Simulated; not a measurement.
The reference is C in the diamond structure (space group Fd-3m, No. 227; a = 3.572 Å). Axes: x, y, z lie along the cube axes.

One thing is altered: biaxial strain −0.42 %, plane normal [111], relaxed out of plane (Cartesian); in-plane vectors clamped, the third vector and the atoms free.

Calculations: PBE (PAW; 420 eV plane waves; no SOC).

Question: Give the band edges at the high-symmetry points of the new zone, measured from its valence-band maximum.

Answer: 
| point | valence edge (eV) | conduction edge (eV) |
|---|---|---|
| Γ | 0.00 | 5.51 |
| T | -2.78 | 8.51 |
| H₂ | -8.35 | 10.57 |
| H₀ | -8.35 | 10.57 |
| L | -2.83 | 8.42 |
| S₀ | -5.42 | 5.64 |
| S₂ | -5.42 | 5.64 |
| F | -6.30 | 4.71 |

The gap is 4.14 eV, indirect, Γ → F–Γ (25 % along).

No phonon test of stability was made. k-point labels follow each cell's own Brillouin zone.
